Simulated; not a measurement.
**(BaO)2/(AgBr)2 rock salt (001) superlattice on BaO**

A (001) superlattice of 2 layers of BaO and 2 of AgBr (both started in the rock salt type), in-plane lattice that of BaO; the cell holds Ba2O2Ag2Br2. On relaxation the AgBr part leaves rock salt: its two layers buckle strongly, with Ag drawn towards the O of BaO, and move apart from each other. The period and gap below belong to this relaxed structure.

All values below come from PBE (plane waves to 420 eV, PAW). Spin–orbit coupling is left out; PBE gaps are too small against experiment. Its k-point mesh 6×6×2, Fermi–Dirac width 0.01 eV.

| Property | Value |
|---|---|
| period | 12.76 Å |
| in-plane lattice vector | 3.941 Å |
| strain of bulk AgBr held on this lattice, in plane and along the normal | -4.56 %, then +6.85 % |
| PBE gap of the superlattice over the mesh and listed points off it | 1.59 eV |

```yaml
crystal:
  lattice:
    - [3.94120, 0.00000, 0.00000]
    - [0.00000, 3.94120, 0.00000]
    - [0.00000, 0.00000, 12.75838]
  atoms:
    - { symbol: Ba, position: [0.00000, 0.00000, 0.01061] }
    - { symbol: O, position: [0.50000, 0.50000, 0.02011] }
    - { symbol: Ba, position: [0.50000, 0.50000, 0.23097] }
    - { symbol: O, position: [0.00000, 0.00000, 0.22147] }
    - { symbol: Ag, position: [0.00000, 0.00000, 0.40734] }
    - { symbol: Br, position: [0.50000, 0.50000, 0.48258] }
    - { symbol: Ag, position: [0.50000, 0.50000, 0.83424] }
    - { symbol: Br, position: [0.00000, 0.00000, 0.75900] }
```
